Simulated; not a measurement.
We look at the formation energy of FeBiO3 (R3c) from the elements. Reaction: Bi (R-3m) + Fe (bcc) + 3/2 O2 (gas) → FeBiO3 (R3c). A negative value means that the right-hand side lies lower. The value is per atom of the solid.

FeBiO3 (R3c), 10 atoms in the cell; spin state with PBE: moments up on 1 and down on 1 atoms, net moment 0.0 μB a cell, k-point mesh 8×8×8 on the run's own vectors.
```xyz
10
Lattice="-2.8101 4.8672 0.0000 -5.6201 0.0000 0.0000 -2.8101 1.6224 4.6770" Properties=species:S:1:pos:R:3 pbc="T T T"
Fe    -2.8101     1.6224     1.5518
Fe    -8.4302     4.8672     3.8904
Bi    -5.6201     3.2448     2.3391
Bi    -8.4302     4.8672     0.0006
O     -4.4857     5.3647     3.0202
O     -4.3514     1.2024     3.0202
O     -8.0233     3.1673     3.0202
O     -6.7546     2.1199     0.6817
O     -4.0788     2.8247     0.6817
O     -6.0271     4.7897     0.6817
```
Directions of the spins with PBE, in the order of the atoms (0 for none): + - 0 0 0 0 0 0 0 0.

Bi (R-3m), 2 atoms in the cell, k-point mesh 16×16×16 on the run's own vectors. Conventional cell: a = 4.580 Å, b = 4.580 Å, c = 12.191 Å, α = 90.00°, β = 90.00°, γ = 120.00°.

Fe (bcc, Im-3m), 1 atom in the cell; spin state with PBE: net moment 2.2 μB a cell, k-point mesh 30×30×30 on the run's own vectors. Conventional cell: a = b = c = 2.8320 Å, α = β = γ = 90.00°.

An isolated O2 molecule (triplet) in a box of 11 × 11 × 13 Å.

Computed with an electronic-structure code (plane waves, PAW), the program's default PAW set, cutoff 420 eV, 500 eV for r2SCAN. The structures are at rest with PBE; other levels are single points on them. Neutral cells; Fermi-Dirac smearing of at most 0.10 eV in the solids, energies taken to zero width. The lattices are those relaxed with PBE, so at other levels the solids can be strained, which adds to the spread. A dispersion term (D3(BJ), or D4 for r2SCAN) was computed beside these levels and is taken off wherever the name lacks it. The PAW files were made for PBE and serve at the other functionals too. Space groups of crystals are read within 0.01 Å. No zero-point or thermal terms. The structures are the rest points that the relaxations reached, not proven lowest. The runs are scalar-relativistic, without spin-orbit coupling. The d electrons get no Hubbard U. No search over spin orders was made beyond those shown. The state moves with the level: Fe (bcc) has a net moment of 2.6 μB with r2SCAN and 2.2 μB with PBE.

Task: Estimate the value that r2SCAN returns for this input.

Result: -1.48 eV/atom, for Bi (R-3m) + Fe (bcc) + 3/2 O2 (gas) → FeBiO3 (R3c).

Task: List the value at the remaining levels and say how far they part.

Result: 
| Functional | value (eV/atom) | less r2SCAN |
|---|---|---|
| PBE | -1.21 | 0.27 |

The levels shown span 0.27 eV/atom, from r2SCAN (-1.48) to PBE (-1.21).

The program is a code for electronic structure.
